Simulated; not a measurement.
# Point-defect migration in spinel ZnGa2O4

Some mobile defects of spinel ZnGa2O4. Computed with PBE, PAW (plane waves to 420 eV).

Each figure is the lowest single hop between equivalent sites among the routes that converged and passed our checks, counted from the lowest site run. It need not be the barrier to long-range diffusion, and untried routes may lie lower. Climbing-image NEB, static nuclei, fixed cells, no finite-size correction; on the finer meshes named, energies are single points at the band's geometries. Saddle orders were checked for a part of the study's bands only and are not shown. Vacancies start on their lattice site; split forms were not set up. Charge states are imposed.

| Defect | Route | Hop (Å) | Direction in the unit cell | Neighbours at the saddle | Cell |
|---|---|---|---|---|---|
| interstitial Li, charge +1 | Li moves farthest | 2.53 | (-0.21, 0.00, -0.21) | 2 Ga at 2.24; 2 O at 1.78, 2 O at 1.91; Zn at 2.21 Å | 56 sites, 2×2×2 shifted |
| Zn vacancy, charge -2 | a nearby Zn jumps into the vacancy | 3.60 | (-0.25, -0.25, -0.25) | 3 O at 2.02, 3 O at 2.43 Å | 56 sites, 2×2×2 shifted |
| O vacancy, charge +2 | a nearby O jumps into the vacancy | 2.90 | (-0.24, 0.02, 0.24) | Ga at 1.86; 2 Zn at 2.08 Å | 56 sites, 2×2×2 shifted |

Question: Order these hops by barrier, lowest first, with values.

Answer: interstitial Li, charge +1: 0.37 eV; Zn vacancy, charge -2: 0.73 eV; O vacancy, charge +2: 1.15 eV. Gaps under about 0.1 eV are within the calculation's error.
